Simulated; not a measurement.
The reference is TiB2 (space group P6/mmm, No. 191; a = 3.0249 Å, c = 3.2238 Å).

The other end (x = 1) is HfB₂ (space group P6/mmm, No. 191): 9.88 Å³/atom, gap zero.

Method: Kohn–Sham DFT with the r2SCAN functional, run with PAW and 500 eV plane waves, no SOC, earlier PAW set.

One thing is altered: Hf replaces 25.0 % of the Ti, ordered in a cell of 12 atoms (starting symmetry P6/mmm) and fully relaxed.

Starting cell:

```yaml
crystal:
  lattice:
    - [0.00000, 0.00000, -3.26639]
    - [-3.06481, -5.30840, 0.00000]
    - [-3.06481, 5.30840, 0.00000]
  atoms:
    - { symbol: Ti, position: [0.00000, 0.00000, 0.00000] }
    - { symbol: Hf, position: [0.00000, 0.00000, 0.50000] }
    - { symbol: Ti, position: [0.00000, 0.50000, 0.50000] }
    - { symbol: Ti, position: [0.00000, 0.50000, 0.00000] }
    - { symbol: B, position: [0.50000, 0.83333, 0.16667] }
    - { symbol: B, position: [0.50000, 0.83333, 0.66667] }
    - { symbol: B, position: [0.50000, 0.33333, 0.66667] }
    - { symbol: B, position: [0.50000, 0.33333, 0.16667] }
    - { symbol: B, position: [0.50000, 0.66667, 0.83333] }
    - { symbol: B, position: [0.50000, 0.66667, 0.33333] }
    - { symbol: B, position: [0.50000, 0.16667, 0.33333] }
    - { symbol: B, position: [0.50000, 0.16667, 0.83333] }
```

Predict the new mixing energy.

The mixing energy amounts to +0.02 eV/atom (to 0.01 eV only: unlike meshes or grids).

Estimate the effect on the deviation of the volume from the linear.

The deviation of the volume from the linear (Vegard-type) interpolation amounts to +0.4 %.

These are small ordered cells, not random alloys; other orderings at the same x differ. No phonon test of stability was made. The final runs are not spin-polarised.
